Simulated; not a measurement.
# Mg(Al,Ga)2O4: AlGaMgO4

A 28-atom cell of Mg(Al,Ga)2O4 started in the spinel structure, site fractions Al 0.500, Ga 0.500, short-range order 0.00 in the first shell of the mixed sites (0 is random, a negative value favours unlike neighbours), space group Pma2 at the end, an ordered arrangement that its symmetry holds.

Values marked by level come from PBE (plane waves to 420 eV, PAW); HSE06 (plane waves to 420 eV, PAW). Geometries and values that name no level are of the first. Spin–orbit coupling is left out; PBE gaps are too small against experiment. Its k-point mesh 4×4×3, Fermi–Dirac width 0.01 eV. HSE06 ran on meshes of its own (3×3×2); its edges and gaps are taken over the mesh and over extra points off it, mostly where PBE has its edges.

- volume per atom = 10.25 Å³
- Ga–O bonds = 2.017 Å on average, from 2.006 to 2.027 (24)
- Al–O bonds = 1.945 Å on average, from 1.933 to 1.959 (24)
- Mg–O bonds = 1.977 Å on average, from 1.974 to 1.983 (16)
- PBE gap over the mesh and listed points off it = 3.85 eV
- HSE06 gap (3×3×2 mesh) = 5.54 eV

```yaml
crystal:
  lattice:
    - [0.00000, -4.15277, -4.15277]
    - [0.00000, -4.15862, 4.15862]
    - [-8.30734, 0.00000, 0.00000]
  atoms:
    - { symbol: Mg, position: [0.00000, 0.49959, 0.75382] }
    - { symbol: Mg, position: [0.50000, 0.99940, 0.24627] }
    - { symbol: Mg, position: [0.50000, 0.49959, 0.99618] }
    - { symbol: Mg, position: [0.00000, 0.99940, 0.50373] }
    - { symbol: Ga, position: [0.75000, 0.50631, 0.37500] }
    - { symbol: Al, position: [0.25000, 0.99391, 0.87500] }
    - { symbol: Ga, position: [0.00000, 0.24892, 0.12160] }
    - { symbol: Al, position: [0.50000, 0.75107, 0.62915] }
    - { symbol: Al, position: [0.00000, 0.75107, 0.12085] }
    - { symbol: Ga, position: [0.50000, 0.24892, 0.62840] }
    - { symbol: Ga, position: [0.25000, 0.50631, 0.37500] }
    - { symbol: Al, position: [0.75000, 0.99391, 0.87500] }
    - { symbol: O, position: [0.77600, 0.50879, 0.13167] }
    - { symbol: O, position: [0.27348, 0.99128, 0.64275] }
    - { symbol: O, position: [0.27600, 0.50879, 0.61833] }
    - { symbol: O, position: [0.77348, 0.99128, 0.10725] }
    - { symbol: O, position: [0.50000, 0.21419, 0.87004] }
    - { symbol: O, position: [0.00000, 0.73703, 0.35485] }
    - { symbol: O, position: [0.00000, 0.21419, 0.87996] }
    - { symbol: O, position: [0.50000, 0.73703, 0.39515] }
    - { symbol: O, position: [0.22400, 0.50879, 0.13167] }
    - { symbol: O, position: [0.72652, 0.99128, 0.64275] }
    - { symbol: O, position: [0.72400, 0.50879, 0.61833] }
    - { symbol: O, position: [0.22652, 0.99128, 0.10725] }
    - { symbol: O, position: [0.50000, 0.77569, 0.86115] }
    - { symbol: O, position: [0.00000, 0.27377, 0.36492] }
    - { symbol: O, position: [0.00000, 0.77569, 0.88885] }
    - { symbol: O, position: [0.50000, 0.27377, 0.38508] }
```
